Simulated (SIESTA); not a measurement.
**Effort and miss along a sweep of MeshCutoff: ZnSnP2 (I-42d, 8 atoms in the cell)**

Cell: a = 6.8380 Å, b = 6.8380 Å, c = 6.8380 Å, α = 131.90°, β = 131.90°, γ = 70.39°.

Method of the run: GGA PBE, numerical atomic orbitals DZP, PseudoDojo PBE standard norm-conserving potentials (rewritten from UPF to PSML) run with SIESTA.

Base settings: XC.functional = GGA; XC.authors = PBE; potentials = PseudoDojo PBE standard; PAO.BasisSize = DZP; PAO.EnergyShift = 0.01 Ry; MeshCutoff = 400 Ry; kgrid.MonkhorstPack = 4 4 4; OccupationFunction = FD; ElectronicTemperature = 10 K; MaxSCFIterations = 150.

Misses are taken against the tightest run, 800 Ry (903 Ry used), which need not be fully converged itself. The energy is the free energy per atom.

Core times come from one kind of shared machine and are given to one figure; runs under 30 s give none.

The starting cell comes from a database of computed structures (which also holds hypothetical and non-ambient phases and stackings), without a prior relaxation at this level. Its lattice was rescaled by a random factor within 2.5 % of one. Values carry the incompleteness of an atom-centred basis. In the base run, with a pressure of about 5 GPa the cell is away from its equilibrium volume at this level.

The runs (MeshCutoff): 320 Ry (359 Ry used) | 360 Ry (403 Ry used) | 400 Ry (461 Ry used) | 460 Ry (497 Ry used) | 520 Ry (529 Ry used) | 600 Ry (604 Ry used) | 700 Ry (796 Ry used) | 800 Ry (903 Ry used).

**Question.** Which is the coarsest setting among those run that, with all tighter ones, holds the energy within 2 meV/atom of the reference, and what does it save?

**Answer.** 520 Ry (529 Ry used), off by 1.8 meV/atom; its saving against the reference is no more than about a factor of 2 in time.

**Question.** Which is the coarsest setting among those run that, with all tighter ones, holds the energy within 1 meV/atom of the reference, and what does it save?

**Answer.** 700 Ry (796 Ry used), off by 0.24 meV/atom; its saving against the reference is no more than about a factor of 2 in time.

**Question.** What does the step from 360 Ry (403 Ry used) to 700 Ry (796 Ry used) buy?

**Answer.** It takes the miss in the energy from 5.6 to 0.24 meV/atom, for roughly 2 times the time.

```tsv
MeshCutoff	energy less reference (meV/atom)	core time / reference (rough)
320 Ry (359 Ry used)	-6.73	0.5
360 Ry (403 Ry used)	-5.59	0.3
400 Ry (461 Ry used)	-5.09	0.5
460 Ry (497 Ry used)	-2.63	0.4
520 Ry (529 Ry used)	-1.82	0.6
600 Ry (604 Ry used)	-1.50	0.5
700 Ry (796 Ry used)	-0.24	0.8
800 Ry (903 Ry used)	0.00	1
```

Left out of this page: 4 runs of the series unsound by tests on forces, stress, charge or solver warnings.
